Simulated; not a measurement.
**Fault energy of cubic SiC on sliding a {111} glide plane along <112>**

Cell of 6 layers at fixed height, atoms free along the normal alone. Materials are held in the type named, stable or not.

Computed with PBE (plane waves to 420 eV, PAW). Scalar-relativistic, without spin–orbit coupling; PBE gaps are too small against experiment.

| slide (a/6<112>) | γ (mJ/m²) |
|---|---|
| 0.2 | 1283 |
| 0.4 | … |
| 0.5 | 2850 |
| 0.6 | 2666 |
| 0.8 | 1284 |
| 1.25 | 3819 |

Question: Complete the blanks.

Answer: 
- 0.4, γ (mJ/m²): 2662
